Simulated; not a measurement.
## Band gap of HgSe (P3₂21, No. 154, 6 atoms in the cell; start mp-1018722; a measured phase of this formula has another space group) at several levels of theory

No measured value is used here.

| level (code) | value (eV) | cell (Å³/atom) |
|---|---|---|
| LDA | 0.53 | 24.10 |
| PBEsol+SOC | 0.58 (indirect) | 25.83 |
| HSE06+SOC | 1.15 (indirect) | 25.83 |
| PBE0 | 1.76 | 25.32 |

Computed values are for a static lattice. Levels without +SOC have no spin–orbit coupling; where heavier elements are present it shifts gaps, mostly down, and can invert bands.  LDA, PBE0: the gap is read on the k mesh or supercell of the run alone and can be too large. LDA: the relaxation could not lower the start's symmetry, so the cell can be a saddle point above a distorted one. Values are at the PBE-D3(BJ) cell; LDA at the level's own relaxed cell; PBE0 at the PBEsol cell. Cutoffs and k meshes differ between the levels. The program's density-functional and Hartree–Fock values are scalar-relativistic unless marked +SOC, with PAW data made under PBE.

A start named mp-… is a Materials Project structure, which need not be a measured phase.

The program is a first-principles code.
